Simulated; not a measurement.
Consider Ti3Al (space group P6_3/mmc, No. 194; a = 5.755 Å, c = 4.655 Å). Axes: x lies along a and z along c of the hexagonal cell.

Structures relaxed with DFT with PBE, PAW potentials and a 420 eV plane-wave cutoff, no SOC, earlier PAW set.

Base:

Simulated powder pattern, Cu Kα1, λ = 1.54056 Å (kinematic, ideal powder, no thermal factors, no anomalous dispersion; the 10 strongest lines at most, above 2 %, up to 2θ = 90°):

```tsv
2θ (°)	I/Imax (%)	hkl
26.17	6.4	(101)
36.01	25	(200)
38.66	27	(002)
41.05	100	(201)
53.85	14	(202)
64.74	15	(220)
71.58	16	(203)
78.01	17	(222)
79.57	12	(401)
89.05	3.0	(402)
```

After one change:

Simulated powder pattern, Cu Kα1, λ = 1.54056 Å (kinematic, ideal powder, no thermal factors, no anomalous dispersion; the 10 strongest lines at most, above 2 %, up to 2θ = 90°):

```tsv
2θ (°)	I/Imax (%)
35.77	24
35.81	24
36.14	26
39.06	77
40.64	52
40.91	100
40.95	51
41.29	49
41.60	47
64.08	15
```

Task: Which change produced these results?
A. biaxial strain −1.35 %, plane normal [001], relaxed out of plane
B. strain tensor (xx, yy, zz, yz, xz, xy) = (+0.03, +0.55, −0.98, −0.90, −0.57, −0.58) %
C. isotropic strain −0.82 %
D. uniaxial strain ε_yy = −1.15 %

Result: B, strain tensor (xx, yy, zz, yz, xz, xy) = (+0.03, +0.55, −0.98, −0.90, −0.57, −0.58) %. Its volume per atom is 16.62 Å³ against 16.69 Å³, and its space group is P-1 (No. 2).

No phonon test of stability was made. The final runs are not spin-polarised.
